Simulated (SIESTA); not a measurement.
SIESTA run on TiO₂ (P1, 6 atoms in the cell): relaxation of cell and atoms.

Method: LDA PW92, numerical atomic orbitals DZP, PseudoDojo LDA standard norm-conserving potentials (rewritten from UPF to PSML) (SIESTA).

```xyz
6
Lattice="-1.8913 1.8913 4.8075 1.8913 -1.8913 4.8075 1.8913 1.8913 -4.8075" Properties=species:S:1:pos:R:3 pbc="T T T"
Ti    -0.1173     0.0014     0.0302
Ti     0.0033     1.8522     2.4299
O      0.1073     1.9575     4.3579
O      0.0185    -0.0230     2.0202
O      0.0164     0.0755     7.5639
O     -0.0281     1.8102     0.4242
```

Reference input (self-consistent single point, DFT, LDA PW92, numerical atomic orbitals DZP, PseudoDojo LDA standard norm-conserving potentials (rewritten from UPF to PSML)): XC.functional = LDA; XC.authors = PW92; potentials = PseudoDojo LDA standard; PAO.BasisSize = DZP; PAO.EnergyShift = 0.005 Ry; MeshCutoff = 350 Ry; kgrid.MonkhorstPack = 5 5 6; OccupationFunction = FD; ElectronicTemperature = 10 K; MaxSCFIterations = 150; SCF.Mixer.Method = Broyden; SCF.Mixer.Weight = 0.25. This run's input differs from it in these lines:

```diff
@@ -45,2 +45,7 @@
 Diag.ParallelOverK           true
+MD.TypeOfRun                 CG
+MD.Steps                     40
+MD.MaxForceTol               0.02 eV/Ang
+MD.VariableCell              true
+MD.MaxStressTol              0.05 GPa
 WriteForces                  true
```

Output (repeated stretches shortened):

```
        iscf     Eharris(eV)        E_KS(eV)     FreeEng(eV)     dDmax    Ef(eV) dHmax(eV)
   scf:    1    -4958.907134    -5013.268690    -5013.268690  1.814795-10.231461 13.229592
   scf:    2    -5041.847321    -5033.763196    -5033.763196  0.209525 -7.756606  2.295931
   scf:    3    -5033.924602    -5034.034908    -5034.034908  0.071966 -6.435438  0.546495
   scf:    4    -5034.005159    -5034.059039    -5034.059039  0.020239 -6.360854  0.518890
   scf:    5    -5034.046452    -5034.073488    -5034.073488  0.029540 -6.541363  0.289027
   [... 2 lines left out ...]
   scf:    8    -5034.081667    -5034.081664    -5034.081664  0.000494 -6.471802  0.002174
   scf:    9    -5034.081665    -5034.081665    -5034.081665  0.000194 -6.471250  0.001311
   scf:   10    -5034.081665    -5034.081665    -5034.081665  0.000111 -6.471011  0.000700
   scf:   11    -5034.081665    -5034.081665    -5034.081665  0.000060 -6.470873  0.000401
SCF Convergence by DM+H criterion
max |DM_out - DM_in|         :     0.0000602702
max |H_out - H_in|      (eV) :     0.0004006905
SCF cycle converged after 11 iterations

Using DM_out to compute the final energy and forces

siesta: E_KS(eV) =            -5034.0817

siesta: E_KS - E_eggbox =     -5034.0817

siesta: Atomic forces (eV/Ang):
     1    1.931002   -0.240391    0.053258
   [... lines left out ...]
siesta: Pressure (static):        -19.14286925  kBar
siesta: Pressure (total):        -19.14286925  kBar
No target stress found, assuming hydrostatic MD.TargetPressure.
Target stress (kBar)
outcell: Cell volume (Ang**3)        :     66.9981
        iscf     Eharris(eV)        E_KS(eV)     FreeEng(eV)     dDmax    Ef(eV) dHmax(eV)
siesta: Pressure (static):         -1.78778051  kBar
siesta: Pressure (total):         -1.78778051  kBar
outcell: Cell volume (Ang**3)        :     66.9981
siesta: FreeEng =     -5034.437976
   [... lines left out ...]
              0.211   0.343   0.287   0.345   0.286   0.324   0.018   0.026

              0.138   0.026   0.164

Species: O
Atom  Qatom  Qorb
               2s      2s      2py     2pz     2px     2py     2pz     2px
               3Pdxy   3Pdyz   3Pdz2   3Pdxz   3Pdx2-y2
   3  6.647   1.908  -0.076   1.744   1.751   1.648  -0.127  -0.139  -0.091
              0.006   0.004   0.006   0.009   0.003
   4  6.647   1.908  -0.076   1.645   1.755   1.745  -0.089  -0.142  -0.127
   [... 5 lines left out ...]

mulliken: Qtot =       48.000

Mulliken Atomic Populations:
Atom #   charge [q] valence [e]  Species
     1     1.293740   10.706260  Ti
     2     1.294156   10.705844  Ti
     3    -0.646794    6.646794  O
     4    -0.646977    6.646977  O
     5    -0.647086    6.647086  O
     6    -0.647039    6.647039  O
 Total    -0.000000
```

The relaxation ended unconverged. 

The starting cell comes from a database of computed structures (which also holds hypothetical and non-ambient phases and stackings), without a prior relaxation at this level. Its atoms were displaced at random from the sites of space group no. 141. Values carry the incompleteness of an atom-centred basis.

Cost on one core of a shared machine: roughly 20 min.
